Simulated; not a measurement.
The starting structures come from a database of crystals and need not be the phases stable at ambient conditions.

 Where the default PAW files enter, the runs use the earlier of the program's two default sets.

Consider the following.

```
CELL_PARAMETERS angstrom
      3.80773     0.00000     0.00000
     -1.90386     3.29759     0.00000
      0.00000     0.00000    43.59854
ATOMIC_POSITIONS crystal
  Zn 0.00000 0.00000 0.14310
  Zn 0.33333 0.66667 0.64290
  Zn 0.33333 0.66667 0.21430
  Zn 0.66667 0.33333 0.07150
  Zn 0.00000 0.00000 0.85710
  Zn 0.00000 0.00000 0.57160
  Zn 0.33333 0.66667 0.78570
  Zn 0.33333 0.66667 0.35720
  Zn 0.33333 0.66667 0.00000
  Zn 0.00000 0.00000 0.42850
  Zn 0.66667 0.33333 0.92850
  Zn 0.66667 0.33333 0.28570
  Zn 0.66667 0.33333 0.49990
  Zn 0.66667 0.33333 0.71430
  S  0.00000 0.00000 0.19650
  S  0.66667 0.33333 0.33930
  S  0.00000 0.00000 0.91060
  S  0.33333 0.66667 0.83930
  S  0.33333 0.66667 0.41060
  S  0.66667 0.33333 0.55360
  S  0.33333 0.66667 0.26780
  S  0.66667 0.33333 0.76790
  S  0.66667 0.33333 0.98200
  S  0.33333 0.66667 0.69630
  S  0.33333 0.66667 0.05360
  S  0.00000 0.00000 0.48190
  S  0.00000 0.00000 0.62510
  S  0.66667 0.33333 0.12510
```

Space group of this cell: P3m1. The cell is taken as given.

These are r2SCAN (plane waves, PAW) values and carry that method's errors.

The current runs along the normal of the first two printed vectors; no spin-orbit coupling. Scaled by the factor s: all lengths (ions clamped). Meshes 12×12×1 and 12×12 across the current in all rows.

| s | mean pressure (GPa) | slowest mid-gap decay constant κ (1/Å) |
|---|---|---|
| 0.98 | 5.5 | ? |
| 1.00 | 0.1 | 0.174 |
| 1.02 | -4.0 | 0.163 |

Task: Take the slope of the slowest mid-gap decay constant κ against ln s from the two given rows, extrapolate to s = 0.98, and say what the run there gives.

Result: Slope = (0.163 − 0.174) / ln 1.02. The line gives 0.174 + slope × ln 0.98 = 0.185 1/Å. The run gives 0.185 1/Å too, so κ is linear in ln s here to the digits given.
